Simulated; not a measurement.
The program is run on the (101) slab of As2Pt (cut from a parent of space group no. 205; 24 atoms in the cell), and the run fails. The aim is a self-consistent single point with DFT, PBE, plane waves, PAW files.

Input:

Input:
```yaml
crystal:
  lattice:
    - [5.861746, 0.000000, 0.000000]
    - [0.000000, 8.289761, 0.000000]
    - [0.000000, 0.000000, 21.512200]
  atoms:
    - { symbol: As, position: [0.384090, 0.057955, 0.431323] }
    - { symbol: As, position: [0.615910, 0.557955, 0.325397] }
    - { symbol: As, position: [0.615910, 0.442045, 0.477106] }
    - { symbol: As, position: [0.384090, 0.673865, 0.477106] }
    - { symbol: As, position: [0.115910, 0.423865, 0.378357] }
    - { symbol: As, position: [0.884090, 0.192045, 0.378357] }
    - { symbol: As, position: [0.884090, 0.807955, 0.424141] }
    - { symbol: As, position: [0.115910, 0.807955, 0.332574] }
    - { symbol: As, position: [0.384090, 0.557955, 0.628820] }
    - { symbol: As, position: [0.615910, 0.057955, 0.522889] }
    - { symbol: As, position: [0.615910, 0.942045, 0.674603] }
    - { symbol: As, position: [0.384090, 0.173865, 0.674603] }
    - { symbol: As, position: [0.115910, 0.923865, 0.575855] }
    - { symbol: As, position: [0.884090, 0.692045, 0.575855] }
    - { symbol: As, position: [0.884090, 0.307955, 0.621638] }
    - { symbol: As, position: [0.115910, 0.307955, 0.530071] }
    - { symbol: Pt, position: [0.000000, 0.557955, 0.477106] }
    - { symbol: Pt, position: [0.000000, 0.057955, 0.477106] }
    - { symbol: Pt, position: [0.500000, 0.807955, 0.378357] }
    - { symbol: Pt, position: [0.500000, 0.307955, 0.378357] }
    - { symbol: Pt, position: [0.000000, 0.057955, 0.674603] }
    - { symbol: Pt, position: [0.000000, 0.557955, 0.674603] }
    - { symbol: Pt, position: [0.500000, 0.307955, 0.575855] }
    - { symbol: Pt, position: [0.500000, 0.807955, 0.575855] }
kpoints:
  mp_grid: { grid: [3, 2, 1] }
hamiltonian:
  xc: pbe
  pseudopotentials: { paw: { folder: ./paw }, kind: paw }
scf:
  occupations: { method: cold, width: 0.05 eV }
  max_iter: 3
output:
  forces: true
  eigenvalues: true
  stress: true
```

Log, with long lists cut:

```
SCF iter   1: F=—  HF=-177902.700234 eV  |F-HF|=—  |Δ(HF+E_count)|=         —  Δρ=4.78e-2  dr2=2.96e1  ethr=3.10e-3  ⟨swp⟩=10.8  Hψ=10645  notcnv=0
all-band conjugate gradients solve this SCF's bands
preconditioner: auto → LDOS
SCF iter   2: F=—  HF=-177905.236661 eV  |F-HF|=—  |Δ(HF+E_count)|=    2.54e0  S|Δr|=    0.00e0  Δρ=4.74e-2  dr2=3.71e1  ethr=3.10e-3  ⟨swp⟩=10.5  Hψ=8829  notcnv=0
   [... lines left out ...]
Error: did not converge after 3 iterations: dr2 = 2.58e-1 (threshold 1.00e-7), under the density mixer `msr1`, which `scf.mixing.algorithm: auto` chose by the deck's other keys (type `scf.mixing.algorithm: msr1` to keep it); raise `scf.max_iter`, which need not help a stalled SCF, or adjust the mixing (`scf.mixing`) or, under a smearing, its width (`scf.occupations.width`, in either direction: another width is another result); this run sums exchange and correlation on more points than the dense box has (`basis.xc_grid`), where a deck that converges on the dense box may not converge: try another level (where the key is left out runs that use forces, runs that use the stress, [...]
```

Question: Diagnose the run.

Answer: The fault is an iteration limit that is too low. The loop is cut before its threshold is met, so whatever is printed at the end is not self-consistent. To fix it, raise the limit, or leave it to the default. The run ended unconverged after 3 iterations.

An input that runs soundly differs in these lines (not the only fix; some lines may just follow from the change or write a value another way):
```diff
-  max_iter: 3
```

With that input, the run converged in 21 iterations: free energy E − TS (on the zero of these files) -177897.5368 eV; top of the valence band (on the code's own zero) 3.20 eV; gap on the k-point mesh 0.11 eV; pressure averaged over the cell with its vacuum 3.09 GPa; largest force (vector length) 1.631 eV/Å (DFT, PBE, plane waves, PAW files).

On the sound input: the starting cell comes from a database of computed structures (which also holds hypothetical and non-ambient phases and stackings), without a prior relaxation at this level. The slab is cut from that crystal, and its faces are unrelaxed. Its lattice was rescaled in the plane by a random factor within 2.5 % of one. Spin-orbit coupling is off. Spin polarisation is off. The two faces of this cut differ, and no dipole correction was used. Forces in this geometry exceed 1 eV/Å.
